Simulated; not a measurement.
# Be, response to strain

Take Be in the hcp (Mg type) structure (space group P6_3/mmc, No. 194; relaxed with 0.1 eV smearing) as the base.

```
Be
1.0
    2.26274     0.00000     0.00000
   -1.13137     1.95959     0.00000
    0.00000     0.00000     3.56641
Be
2
Direct
  0.33333   0.66667   0.75000
  0.66667   0.33333   0.25000
```

Cartesian axes are those of the cell as printed.

Strains are applied to the cell and any free atomic positions relax; under biaxial strain the out-of-plane vector relaxes too.

All numbers come from PBE (PAW; 420 eV plane waves; no spin-orbit coupling).

Notes on the quantities. pressure: mean of the normal stresses, compression positive; energy relative to the base: free energy F.

```tsv
change	pressure	shortest interatomic distance	energy relative to the base	space group
base	0.0 GPa	2.211 Å	0 meV/atom	P6_3/mmc (No. 194)
biaxial strain −0.51 %, plane normal [001], relaxed out of plane	1.2 GPa	2.207 Å	–	P6_3/mmc (No. 194)
biaxial strain +2.38 %, plane normal [001], relaxed out of plane	-4.8 GPa	2.226 Å	–	P6_3/mmc (No. 194)
isotropic strain −5.21 %	25.8 GPa	2.095 Å	+84 meV/atom	P6_3/mmc (No. 194)
isotropic strain +2.77 %	-8.8 GPa	2.272 Å	+20 meV/atom	P6_3/mmc (No. 194)
uniaxial strain ε_yy = −1.75 %	2.2 GPa	2.204 Å	+2.5 meV/atom	Cmcm (No. 63)
uniaxial strain ε_zz = −0.83 %	1.1 GPa	2.199 Å	+0.7 meV/atom	P6_3/mmc (No. 194)
tensor shear ε_xy = −0.44 %	0.0 GPa	2.210 Å	+0.3 meV/atom	P2_1/m (No. 11)
tensor shear ε_xy = −0.46 %	0.0 GPa	2.210 Å	+0.3 meV/atom	P2_1/m (No. 11)
tensor shear ε_yz = +0.68 %	0.0 GPa	2.196 Å	+0.8 meV/atom	C2/m (No. 12)
```

No phonon test of stability was made.
